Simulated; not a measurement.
## V2AsC, pressure series

The parent structure is V2AsC (space group P6_3/mmc, No. 194; a = 3.070 Å, c = 11.297 Å; a cell from a computed database, its experimental status unchecked).

Cell and atoms are relaxed at each pressure.

All numbers come from PBEsol/PAW, without spin-orbit coupling.

```
pressure (GPa)  volume per atom (Å³/atom)
--------------  -------------------------
-2                                 11.630
-1                                 11.575
0                                  11.522
0.3                                11.507
0.7                                     ?
1.5                                11.445
3                                  11.371
5                                  11.275
10                                 11.053
```

### Question
Fit the third-order Birch–Murnaghan form P(V) = (3B₀/2)[(V₀/V)^(7/3) − (V₀/V)^(5/3)]·[1 + (3/4)(B₀′ − 4)((V₀/V)^(2/3) − 1)] (squares taken in P) to the rows shown and predict the withheld row.

### Answer
Least squares on the printed values gives V₀ = 11.522 Å³/atom, B₀ = 220 GPa, B₀′ = 4.3; this predicts 11.486 Å³/atom, and the run gives 11.486 Å³/atom, in agreement.

Load acts through the strain it causes; cell and atoms are relaxed under it. Stability against distortions was not tested. Competing high-pressure phases were not computed. Starting moments died away, wholly or in part, for the base; another magnetic solution may exist. The final runs are not spin-polarised.
